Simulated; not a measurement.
Consider HfN in the rock salt structure (space group Fm-3m, No. 225; a = 4.548 Å; relaxed with 0.1 eV smearing). Axes: x, y, z lie along the cube axes.

Calculations: PBE, no spin-orbit coupling, earlier PAW set.

Before the change:

```
Item                            Result
-----------------------------  -------
Shortest interatomic distance  2.274 Å
```

Modification: a pure shear with ε_yz = ε_zy = 0.0374; the atoms relax in the strained cell.

Predict the new energy relative to the base, stress and shortest interatomic distance.

The energy rises by 25 meV/atom; the stress (xx, yy, zz, yz, xz, xy; compression positive) is (-0.4, 1.0, 1.0, -9.1, 0.0, 0.0) GPa; the shortest interatomic distance remains 2.274 Å.

Stability against distortions was not tested. The final runs are not spin-polarised. An odd electron count without spin: HfN.
